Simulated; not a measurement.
C under load (hexagonal diamond, lonsdaleite, not graphite; space group P6_3/mmc), HSE06, rigid bands. Condition of this run: biaxial stress in the c plane of 22 GPa (compression positive) (the target of the relaxation). Band gap 4.17 eV, N_c = 1.10e19 cm⁻³ and N_v = 1.85e19 cm⁻³ at 300 K, conductivity masses along y (a = (2.46, 0.00, 0.00) Å; b = (-1.23, 2.13, 0.00) Å; c = (0.00, 0.00, 4.16) Å) of 0.429 mₑ (electrons) and 0.429 mₑ (holes). Take k_BT = 0.02585 eV.

What thermal injection velocity √(2k_BT/πm) limits a ballistic channel along the direction named?

8.21e6 cm/s for electrons and 8.21e6 cm/s for holes, a ratio of √(m_h/m_e) = 1.00, for dilute carriers.

A film of it is 3 nm thick, with its normal along the direction named. Estimate the confinement energies in an infinite well.

ħ²π²/(2m t²) = 0.376 eV·nm²/(m/mₑ × t²) gives 97.4 meV for electrons and 97.4 meV for holes, so the gap would widen to about 4.36 eV. Finite barriers and nonparabolic bands lower this, and with several valleys or bands the heaviest mass along the normal sets the lowest level, not this average.

Find the intrinsic carrier density and the intrinsic Fermi level.

n_i = √(N_c N_v) exp(−E_g/2k_BT) = 1.43e19 × exp(−80.65) = 1.3e-16 cm⁻³. The level lies (k_BT/2) ln(N_v/N_c) = 7 meV from mid-gap (positive towards the conduction band). Each 0.1 eV added to the gap lowers n_i by a factor of 6.9.

Rigid bands with the computed gap; masses take one relaxation time for all states. Spin-orbit coupling is left out. Geometry: cell and atoms relaxed with PBEsol.
